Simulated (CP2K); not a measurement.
Band structure of AuZn (Cm, 2 atoms in the cell).

```
CELL_PARAMETERS angstrom
      3.15000     0.00000     0.00000
      0.00000     3.15000     0.00000
      0.00000     0.00000     3.15000
ATOMIC_POSITIONS crystal
  Zn 0.50351 0.50362 0.50110
  Au 0.99649 0.99638 0.99890
```

Level of theory: CP2K 2026.2 with PBE, GPW, DZVP-MOLOPT-PBE-GTH basis, GTH-PBE potentials (POTENTIAL_UZH).

Settings: CUTOFF = 600 Ry; REL_CUTOFF = 50 Ry; SMEAR/METHOD = FERMI_DIRAC; ELECTRONIC_TEMPERATURE = 1578.21 K; KPOINTS/SCHEME = MONKHORST-PACK 6 6 6; GAMMA_CENTERED = T; XC_FUNCTIONAL = PBE; Zn/BASIS_SET = DZVP-MOLOPT-PBE-GTH-q12; Zn/POTENTIAL = GTH-PBE-q12; Au/BASIS_SET = DZVP-MOLOPT-PBE-GTH-q19; Au/POTENTIAL = GTH-PBE-q19; METHOD = GPW; EPS_DEFAULT = 1e-10; EXTRAPOLATION = USE_GUESS.

The starting cell has typed, rounded lattice constants, without a prior relaxation at this level. Its atoms were displaced at random from the sites of space group no. 221. Spin-orbit coupling is off. Values carry the incompleteness of an atom-centred basis.

Levels in eV from the Fermi level, bands 12 to 17:
```json
[
 {"point": "Γ", "12": "-5.44", "13": "-3.74", "14": "-3.74", "15": "-3.74", "16": "4.91", "17": "4.91"},
 {"point": "X", "12": "-5.50", "13": "-4.93", "14": "-4.93", "15": "-3.90", "16": "-2.37", "17": "11.20"},
 {"point": "M", "12": "-4.08", "13": "-4.08", "14": "-3.15", "15": "-2.09", "16": "-2.09", "17": "0.90"},
 {"point": "R", "12": "-6.46", "13": "-3.11", "14": "-3.11", "15": "1.51", "16": "3.64", "17": "3.83"}
]
```

Bands cross the Fermi level along this path, so the cell is metallic at this level.

Higher empty bands are left out: an atom-centred basis made for the valence describes them poorly.
